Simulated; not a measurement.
BeSe (F-43m) under hydrostatic pressure: band gap by r2SCAN with spin-orbit coupling, rigid bands (plane waves, PAW). The unloaded cell, whose axes the loads refer to:

Space group F-43m (No. 216); a = 5.162 Å, b = 5.162 Å, c = 5.162 Å, α = 90.00°, β = 90.00°, γ = 90.00°

| atom | site | symmetry | x | y | z |
|---|---|---|---|---|---|
| Be | 4a | -43m | 0.0000 | 0.0000 | 0.0000 |
| Se | 4d | -43m | 0.7500 | 0.7500 | 0.7500 |
(The calculation used a cell of 2 atoms; values per cell refer to that cell.)

```csv
hydrostatic pressure (GPa),volume per atom (Å³),band gap (eV)
-2,17.65,3.04
0,17.20,2.98
2,16.79,2.93
5,16.25,?
10,15.51,2.74
```

Fit a straight line to band gap against the load over the rows given, and predict the row at 5 GPa.

The means are x̄ = 2.500 GPa and ȳ = 2.9225; Σ(x − x̄)(y − ȳ) = -2.045 and Σ(x − x̄)² = 83.00, so the slope is -24.6 meV per GPa, and the rows given lie within 6.6 meV of the line. At 5 GPa the line gives 2.86 eV; the calculation gives 2.86 eV, the same within the resolution of the gaps.

With all rows, what volume deformation potential dE_g/d ln V follows?

A line through E_g against ln V has the slope 2.3 eV, so the gap narrows under compression.

 Stresses and pressures are the targets of the relaxation. Gaps are resolved to about 0.01 eV. The structure type is held at every load. Geometry: cell and atoms relaxed with r2SCAN.
